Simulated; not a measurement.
TiAl: element substitutions

Take TiAl (space group P4/mmm, No. 123; a = 2.813 Å, c = 4.058 Å) as the base.

Each row replaces one element on all its sites; cell and atoms are relaxed.

Calculations: r2SCAN (plane waves to 500 eV, PAW, no spin-orbit coupling).

```tsv
case	c/a ratio	density
base	1.443	3.87 g/cm³
Ti → Tl	(withheld)	(withheld)
Ti → Zn	1.402	5.01 g/cm³
Al → B	1.260	4.60 g/cm³
Al → P	1.016	4.52 g/cm³
```

Task: What belongs in the blanks?

Result: 
- Ti → Tl, c/a ratio: 1.458
- Ti → Tl, density: 8.06 g/cm³

Swap products start from the parent's structure and symmetry; they can be hypothetical, and stability was not tested. All five cells were run without spin polarisation.

The program is a code for electronic structure.
